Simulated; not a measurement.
Consider a hypothetical 24-atom crystal cell of (Si,Ti)O2 (ordinary silica has four-coordinate Si and other structures), started in the polar orthorhombic (Pca2_1) structure, site fractions Si 0.500, Ti 0.500, short-range order -0.25 among the nearest mixed sites of the first mixed sublattice (0 is random, a negative value favours unlike neighbours), space group P1 at the end. Its start:

```xyz
24
Lattice="5.2577 -0.0019 -0.0051 -0.0084 8.8031 -0.1013 0.0005 -0.0545 4.7358" Properties=species:S:1:pos:R:3 pbc="T T T"
Ti     2.9533     3.3080     1.3906
Ti     3.0325     7.6472     1.2699
Ti     4.8218     3.3420     3.7962
Si     4.7527     7.5813     3.6382
Si     2.1501     1.0029     3.7742
Si     2.0634     5.5039     3.6760
Ti     0.3753     1.0119     1.4267
Si     0.5041     5.5558     1.3253
O      4.5889     4.4428     0.6438
O      4.6137     8.5625     0.3675
O      3.2134     4.3582     2.9974
O      3.3910     8.6817     2.9036
O      0.7439    -0.0423     3.0414
O      0.7304     4.5516     2.8246
O      2.0159     0.1202     0.4997
O      1.8406     4.6238     0.4578
O      1.9787     1.9550     2.3055
O      1.8932     6.4179     2.1433
O      0.7894     2.0920    -0.2036
O      0.6993     6.5295    -0.2534
O      3.3012     2.2280    -0.2074
O      3.3214     6.6429    -0.4032
O      4.5619     2.3306     2.1455
O      4.6595     6.6720     2.1269
```

Values marked by level come from PBE (plane waves to 420 eV, PAW); HSE06 (plane waves to 420 eV, PAW). Geometries and values that name no level are of the first. Scalar-relativistic, without spin–orbit coupling; the runs are not spin-polarised; PBE gaps are too small against experiment. Its k-point mesh 4×2×4, Fermi–Dirac width 0.01 eV. HSE06 ran on meshes of its own (3×2×3); its edges and gaps are taken over the mesh and over extra points off it, mostly where PBE has its edges.

### Question
Predict the alloy's volume, bond lengths and gap.

### Answer
- volume per atom: 9.12 Å³
- O–Ti bonds (within 1.22 times the sum of covalent radii): 1.974 Å on average, from 1.846 to 2.126 (24)
- O–Si bonds (within 1.22 times the sum of covalent radii): 1.819 Å on average, from 1.740 to 1.915 (24)
- check of the structure type: not passed: over a tenth of the atoms count other neighbours than the ideal type within 1.2 times their shortest bond (scaled by covalent radii), so no mixing enthalpy is given
- PBE gap over the mesh and listed points off it: 2.35 eV
- HSE06 gap (3×2×3 mesh and extra points off it): 3.93 eV
